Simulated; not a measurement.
GaP (F-43m), PBEsol, rigid bands: band gap 1.45 eV, N_c = 4.10e19 cm⁻³ and N_v = 4.19e19 cm⁻³ at 300 K, conductivity masses of 0.344 mₑ (electrons) and 0.411 mₑ (holes). Take k_BT = 0.02585 eV.

Question: What built-in voltage has an abrupt junction with N_A = 1e16 and N_D = 1e18 cm⁻³, all dopants ionised?

Answer: V_bi = E_g/e − (k_BT/e) ln(N_c N_v/(N_A N_D)) = 1.45 − 0.02585 × 12.05 = 1.14 V. It follows the computed gap one for one.

Question: A film of it is 8 nm thick. Estimate the confinement energies in an infinite well.

Answer: ħ²π²/(2m t²) = 0.376 eV·nm²/(m/mₑ × t²) gives 17.1 meV for electrons and 14.3 meV for holes, so the gap would widen to about 1.48 eV. Finite barriers and nonparabolic bands lower this, and with several valleys or bands the heaviest mass along the normal sets the lowest level, not this average.

Question: Find the intrinsic carrier density and the intrinsic Fermi level.

Answer: n_i = √(N_c N_v) exp(−E_g/2k_BT) = 4.14e19 × exp(−28.04) = 2.7e7 cm⁻³. The level lies (k_BT/2) ln(N_v/N_c) = 0 meV from mid-gap (positive towards the conduction band). Each 0.1 eV added to the gap lowers n_i by a factor of 6.9.

Rigid, parabolic bands with the computed gap; masses take one relaxation time for all states. Spin-orbit coupling is left out; where it splits the top of the valence band, N_v and the p-type Seebeck coefficient come out somewhat high without it.
